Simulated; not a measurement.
Take MoS$_{2}$ in the 3R-MoS2 type structure (space group R3m, No. 160; layered, stacked along the Cartesian z axis) as the base.

```
CELL_PARAMETERS angstrom
      1.58770     0.91666     6.19534
     -1.58770     0.91666     6.19534
      0.00000    -1.83332     6.19534
ATOMIC_POSITIONS crystal
  Mo 0.00000 0.00000 0.00000
  S  0.75029 0.75029 0.75029
  S  0.58300 0.58300 0.58300
```

Cartesian axes are those of the cell as printed.

Computed with r2SCAN+rVV10 (plane waves to 500 eV, PAW, no SOC), earlier PAW set.

Strains are applied to the cell and any free atomic positions relax; under biaxial strain the out-of-plane vector relaxes too.

One change was made to it. Results:

The band gap rises by 0.031 eV, from 1.02 eV to 1.06 eV; the gap character changes from indirect, T → k = (0.167, -1/2, -0.167) in the run's primitive reciprocal basis to indirect, T → Γ–S₀ (56 % along); the pressure (mean of the normal stresses, compression positive) goes from zero to 1.05 GPa.

Problem. What was done to the base?
A) biaxial strain −0.54 %, plane normal [001], relaxed out of plane
B) isotropic strain −0.45 %
C) biaxial strain +2.28 %, plane normal [001], relaxed out of plane

Solution. A, biaxial strain −0.54 %, plane normal [001], relaxed out of plane. For comparison, the band gap in the other runs: isotropic strain −0.45 % gives 1.01 eV; biaxial strain +2.28 %, plane normal [001], relaxed out of plane gives 0.55 eV.

Whether these cells are dynamically stable was not tested.

The program is a quantum-chemistry and plane-wave code.
